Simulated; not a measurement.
## What tensor shear ε_xy = −1.07 % does to PbTe

Take PbTe in the rock salt structure (space group Fm-3m, No. 225; a = 6.569 Å) as the base. Axes: x, y, z lie along the cube axes.

Perturbation: a pure shear with ε_xy = ε_yx = -0.0107; the atoms relax in the strained cell.

All numbers come from PBE/PAW, without spin-orbit coupling. k-mesh 9×9×9 (Γ-centred); smearing 0.05 eV (Fermi–Dirac).

The volume per atom stays 35.43 Å³ and the energy increases by 0.7 meV/atom. The band gap falls by 0.10 eV to 0.73 eV and the gap character comes out as indirect, S → R. The smallest direct gap drops by 0.01 eV to 0.82 eV and the valley order (the lowest conduction-band minima on the path, energy above the VBM, named in the base's zone) goes from L along ⟨111⟩ 0.83 eV; a point along ⟨110⟩, about 0.5 Å⁻¹ from Γ 1.36 eV; a point along ⟨100⟩, about 0.3 Å⁻¹ from Γ 1.81 eV to L along [111] 0.73 eV; L along [1-1-1] 0.83 eV; a point along [110], about 0.5 Å⁻¹ from Γ 1.24 eV; a point along [1-10], about 0.6 Å⁻¹ from Γ 1.40 eV. The stress (xx, yy, zz, yz, xz, xy; compression positive) is (0.01, 0.01, 0.00, 0.00, 0.00, 0.30) GPa.

Final structure:

```yaml
crystal:
  lattice:
    - [-0.03514, 3.28451, 3.28451]
    - [3.28451, -0.03514, 3.28451]
    - [3.24936, 3.24936, 0.00000]
  atoms:
    - { symbol: Te, position: [0.00000, 0.00000, 0.00000] }
    - { symbol: Pb, position: [0.50000, 0.50000, 0.50000] }
```

With Pb and Te present, leaving out spin-orbit coupling can change the band edges. Whether these cells are dynamically stable was not tested. Labels are those of the standard path for the cell's own space group.
